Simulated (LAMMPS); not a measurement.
Atomistic model of a symmetric tilt boundary about [11-2] in Pd (fcc), boundary plane (4-21) of one grain on (-241) of the other.

Computed with classical force field (static), pair style eam, the elements' _u3.eam files (universal-3 set of Foiles, Baskes and Daw) (LAMMPS).

| Item | Result |
|---|---|
| boundary energy (lowest found) | 0.509 J/m² |
| excess volume | 0.08 Å |
| Σ | 7 |
| rotation about the axis | 135.6 ° |
| disorientation (full cubic symmetry) | 38.21 ° |
| largest excess energy of an atom | 0.21 eV |
| lattice constant at 0 K | 3.890 Å |
| strongest segregation energy of Ag (against a site inside a grain; negative favours the boundary) | -0.01 eV |
| share of sites within 7 Å that bind Ag by over 0.05 eV | 0 % |
| cost | very roughly 60 core-seconds |

Potential: the _u3.eam files of the LAMMPS distribution; the Cu file's header cites Foiles et al, Phys Rev B, 33, 7983 (1986).
